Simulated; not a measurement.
Consider the formation energy of HfN (rock salt, Fm-3m) from the elements. Reaction: Hf (hcp) + 1/2 N2 (gas) → HfN (rock salt). A negative value means that the right-hand side lies lower. The value is per atom of the solid.

HfN (rock salt, Fm-3m), 2 atoms in the cell; metallic (partly filled levels) with PBE. Conventional cell: a = 4.5481 Å, b = 4.5481 Å, c = 4.5481 Å, α = 90.00°, β = 90.00°, γ = 90.00°.

Setting: static, neutral cells (PAW) whose structures rest at the PBE level. The program runs with its PAW set soft_1. Other levels take these structures. The lattices are those relaxed with PBE, so at other levels the solids can be strained, which adds to the spread. A dispersion term (D3(BJ), or D4 for r2SCAN) was computed beside these levels and is taken off wherever the name lacks it. Spin-orbit coupling is left out.

Measured enthalpy at 298 K, from tabulated formation enthalpies: -1.94 eV/atom (as tabulated in arXiv:2310.18187). It holds thermal and zero-point parts that the computed values lack, which would shift all levels alike, taken here as about 0.04 eV/atom at most.

### Question
How far does each level (PBE, LDA, PBEsol, RPBE, r2SCAN) fall from the measured value, and which comes closest?

### Answer
```csv
Functional,computed (eV/atom),computed less measured
PBEsol,-1.87,0.07
r2SCAN,-1.87,0.07
LDA,-2.10,-0.16
PBE,-1.65,0.29
RPBE,-1.46,0.48
```

PBEsol and r2SCAN come closest and tie at these digits. Both miss on the same side, so a common shift within 0.04 eV/atom would not part them. RPBE misses by 0.48 eV/atom.
